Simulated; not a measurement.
**Hypothetical fluorite TeO2, pressure series**

The parent structure is TeO₂ in the fluorite structure (space group Fm-3m, No. 225; a = 5.3853 Å; a hypothetical phase, not in the database extracts checked).

Cell and atoms are relaxed at each pressure.

Method: PBE (plane waves to 420 eV, PAW, no spin-orbit coupling), earlier PAW set.

```json
[
 {"change": "base", "smallest direct gap": "2.38 eV", "shortest interatomic distance": "2.332 Å", "electron mass": "0.89 mₑ along k, 0.23 mₑ across (off the special points)", "density": "6.79 g/cm³", "hole mass": "0.98 mₑ along k, 1.3 mₑ across (at L)"},
 {"change": "pressure −2 GPa", "smallest direct gap": "2.28 eV", "shortest interatomic distance": "2.342 Å", "electron mass": "0.91 mₑ along k, 0.23 mₑ across (off the special points)", "density": "6.70 g/cm³", "hole mass": "1.0 mₑ along k, 1.3 mₑ across (at L)"},
 {"change": "pressure −1 GPa", "smallest direct gap": "2.33 eV", "shortest interatomic distance": "2.337 Å", "electron mass": "0.92 mₑ along k, 0.23 mₑ across (off the special points)", "density": "6.74 g/cm³", "hole mass": "0.99 mₑ along k, 1.3 mₑ across (at L)"},
 {"change": "pressure 1.8 GPa", "smallest direct gap": "…", "shortest interatomic distance": "2.323 Å", "electron mass": "0.88 mₑ along k, 0.23 mₑ across (off the special points)", "density": "6.86 g/cm³", "hole mass": "0.96 mₑ along k, 1.2 mₑ across (at L)"},
 {"change": "pressure 4.2 GPa", "smallest direct gap": "2.57 eV", "shortest interatomic distance": "2.313 Å", "electron mass": "0.84 mₑ along k, 0.23 mₑ across (off the special points)", "density": "6.96 g/cm³", "hole mass": "0.94 mₑ along k, 1.2 mₑ across (at L)"},
 {"change": "pressure 9 GPa", "smallest direct gap": "2.74 eV", "shortest interatomic distance": "2.293 Å", "electron mass": "0.77 mₑ along k, 0.25 mₑ across (off the special points)", "density": "7.13 g/cm³", "hole mass": "0.90 mₑ along k, 1.2 mₑ across (at L)"},
 {"change": "pressure 18 GPa", "smallest direct gap": "2.84 eV", "shortest interatomic distance": "2.262 Å", "electron mass": "0.71 mₑ along k, 0.25 mₑ across (off the special points)", "density": "7.44 g/cm³", "hole mass": "0.85 mₑ along k, 1.2 mₑ across (at L)"},
 {"change": "pressure 30 GPa", "smallest direct gap": "2.89 eV", "shortest interatomic distance": "…", "electron mass": "0.65 mₑ along k, 0.26 mₑ across (off the special points)", "density": "7.79 g/cm³", "hole mass": "0.80 mₑ along k, 1.1 mₑ across (at L)"},
 {"change": "pressure 45 GPa", "smallest direct gap": "2.91 eV", "shortest interatomic distance": "2.192 Å", "electron mass": "0.59 mₑ along k, 0.26 mₑ across (off the special points)", "density": "8.17 g/cm³", "hole mass": "0.76 mₑ along k, 1.1 mₑ across (at L)"},
 {"change": "pressure 60 GPa", "smallest direct gap": "2.91 eV", "shortest interatomic distance": "2.162 Å", "electron mass": "0.58 mₑ along k, 0.28 mₑ across (off the special points)", "density": "8.51 g/cm³", "hole mass": "0.73 mₑ along k, 1.1 mₑ across (at L)"}
]
```

Q: What belongs in the blanks?

A: 
- pressure 1.8 GPa, smallest direct gap: 2.46 eV
- pressure 30 GPa, shortest interatomic distance: 2.228 Å

Spin-orbit coupling, missing from the scalar runs, can matter with Te. Load acts through the strain it causes; cell and atoms are relaxed under it. Effective masses come from finite differences of ±0.01 Å⁻¹. Along k means along the line from Γ to the band edge. Stability against distortions was not tested. Competing high-pressure phases were not computed.

The program is a quantum-chemistry and plane-wave code.
